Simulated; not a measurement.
Consider SnO2 in the rutile structure (space group P4_2/mnm, No. 136; a = 4.8275 Å, c = 3.2382 Å). Axes: x, y, z lie along a, b, c of the conventional cell.

Level of theory: plane-wave PAW DFT at the PBE level (unnamed code 420 eV), without spin-orbit coupling.

For the base:

```
Item                             Value
-----------------------------  -------
Shortest interatomic distance  2.089 Å
```

It is then changed as follows: uniaxial stress, 0.5 GPa tension along x; all other stress components relax to zero.

Problem. How does this affect the strain response?

Solution. The strain response (xx, yy, zz) amounts to (+0.45, −0.26, −0.06) %.

Problem. Predict the new shortest interatomic distance.

Solution. The shortest interatomic distance remains 2.089 Å.

Problem. Predict the new energy relative to the base.

Solution. The energy is nearly the same.

Beyond what the load breaks, stability against distortions was not tested.
